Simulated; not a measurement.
The starting structures come from a database of crystals and need not be the phases stable at ambient conditions.

 Where the default PAW files enter, the runs use the earlier of the program's two default sets.

By LDA and PBEsol, the system below comes out a metal.

Here is the system:

```yaml
crystal:
  lattice:
    - [2.79483, 0.00000, 0.00000]
    - [0.00000, 5.14898, 0.00000]
    - [1.39742, -2.57449, 2.57449]
  atoms:
    - { symbol: Ge, position: [0.25000, 0.50000, 0.00000] }
    - { symbol: Ge, position: [0.50000, 0.00000, 0.00000] }
```

Space group of this cell: I4_1/amd. The cell is taken as given; by PBEsol its mean pressure is -0.8 GPa.

The current runs along the normal of the first two printed vectors, the (100) plane. All runs by the program, plane waves and PAW, without spin-orbit coupling; the base is PBEsol.

```tsv
run	mean pressure (GPa)	G/A, both spins (10¹⁵ S/m²)
base	-0.8	1.07
all lengths scaled by 0.98	4.5	1.10
all lengths scaled by 1.02	-4.7	___
lda in place of pbesol	-2.6	1.06
lengths across the current scaled by 0.98, ions clamped	2.6	1.08
lengths across the current scaled by 1.02, ions clamped	-3.5	___
lengths along the current scaled by 0.97, ions clamped	1.9	1.07
lengths along the current scaled by 1.03, ions clamped	-2.7	1.06
```

Problem. What belongs in the gaps?

Solution. 
- all lengths scaled by 1.02, G/A, both spins (10¹⁵ S/m²): 1.05
- lengths across the current scaled by 1.02, ions clamped, G/A, both spins (10¹⁵ S/m²): 1.04
